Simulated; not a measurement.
Consider a (110) superlattice of 11 layers of CaO and 7 of CdO (both in the rock salt type), in-plane lattice that of CdO; the cell holds Ca11O18Cd7.

Method: PBE (plane waves to 420 eV, PAW). No spin–orbit coupling; PBE gaps are too small against experiment. Its k-point mesh 9×7×1, Fermi–Dirac width 0.01 eV.

### Question
Predict its period and gap.

### Answer
* **period**: 30.67 Å
* **in-plane lattice vector**: 3.371 Å
* **strain of bulk CaO held on this lattice, in plane and along the normal**: -1.32 %, then +0.74 %
* **PBE gap of the superlattice over the mesh and listed points off it**: 0.50 eV
